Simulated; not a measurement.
Consider a (111) superlattice of 4 double layers of AlSb and 5 of InP (both in the zinc blende type), in-plane lattice that of AlSb; the cell holds Al4Sb4In5P5.

The numbers are results of PBE (plane waves to 420 eV, PAW), not measurements. Scalar-relativistic, without spin–orbit coupling; with elements this heavy it can move edges by tenths of an eV. Its k-point mesh 6×6×1, Fermi–Dirac width 0.01 eV.

Q: Predict its period and gap.

A: The period is 31.24 Å, the in-plane lattice vector comes out as 4.402 Å and the strain of bulk InP held on this lattice, in plane and along the normal is +4.45 %, then -2.29 %. The PBE gap of the superlattice over the mesh and listed points off it comes out as under 0.05 eV, a closing that PBE's small gaps can cause.
